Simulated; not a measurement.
ZnTe under load (space group Imm2), r2SCAN with spin-orbit coupling, rigid bands. Condition of this run: uniaxial stress along [110] of -1 GPa (compression positive) (the target of the relaxation). Band gap 1.45 eV, N_c = 9.36e17 cm⁻³ and N_v = 7.28e18 cm⁻³ at 300 K, conductivity masses along x (a = (0.02, 3.08, 3.03) Å; b = (3.08, 0.02, 3.03) Å; c = (3.10, 3.10, 0.00) Å) of 0.116 mₑ (electrons) and 0.447 mₑ (holes). Take k_BT = 0.02585 eV.

Task: What thermal injection velocity √(2k_BT/πm) limits a ballistic channel along the direction named?

Result: 1.58e7 cm/s for electrons and 8.05e6 cm/s for holes, a ratio of √(m_h/m_e) = 1.96, for dilute carriers.

Task: A film of it is 8 nm thick, with its normal along the direction named. Estimate the confinement energies in an infinite well.

Result: ħ²π²/(2m t²) = 0.376 eV·nm²/(m/mₑ × t²) gives 50.7 meV for electrons and 13.1 meV for holes, so the gap would widen to about 1.51 eV. Finite barriers and nonparabolic bands lower this, and with several valleys or bands the heaviest mass along the normal sets the lowest level, not this average.

Task: Find the intrinsic carrier density and the intrinsic Fermi level.

Result: n_i = √(N_c N_v) exp(−E_g/2k_BT) = 2.61e18 × exp(−28.04) = 1.7e6 cm⁻³. The level lies (k_BT/2) ln(N_v/N_c) = 27 meV from mid-gap (positive towards the conduction band). Each 0.1 eV added to the gap lowers n_i by a factor of 6.9.

Rigid bands with the computed gap; masses take one relaxation time for all states.
